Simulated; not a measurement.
Terminations of the (111) surface of alpha tin, measured from the surface 'H on every dangling bond'. Atoms come from or go to: Br: ½ Br2(g), C: graphite, Cl: ½ Cl2(g), H: ½ H2(g). ΔE is the energy of forming the row's surface from that one (negative: more stable at these reservoirs); the vacuum level's shift is aligned on the shared bottom. No zero-point or thermal terms. These are constructed structures in small cells; real faces may alloy, dewet or reconstruct in larger ones, and not all known structures of the face are among them. Slabs of about 17 Å with all that they carry, Fermi-Dirac smearing of 0.025 eV. Bottom of the slabs: built like the top, H on every dangling bond, free. Relaxed from the named starts with such symmetry as they have, on meshes of like density; energies extrapolated to zero smearing; no spin-orbit coupling, no U. Spin-polarised runs, if any, are marked in brackets, and their order is one that fits the cell; the others ran without spin. A dash marks a value that is undefined for that row (no clear gap, or no work function of a gapped slab) or was not read reliably on its mesh.

Method: PBE (plane waves to 420 eV, PAW).

```csv
surface,atoms added per 1x1,ΔE per 1x1 (eV),shift of the vacuum level (eV),work function (eV)
CH3 on every dangling bond,"+1 C, +2 H",?,-0.71,–
H on every dangling bond,none,0.00,0.00,–
Br on every dangling bond,"+1 Br, -1 H",?,1.22,–
"no caps [spin, 0.5 μB a cell]",-1 H,0.32,-0.41,4.22
Cl on every dangling bond,"+1 Cl, -1 H",?,1.63,–
```

Task: Complete the blanks.

Result: 
- CH3 on every dangling bond, ΔE per 1x1 (eV): -0.78
- Br on every dangling bond, ΔE per 1x1 (eV): -1.43
- Cl on every dangling bond, ΔE per 1x1 (eV): -1.65
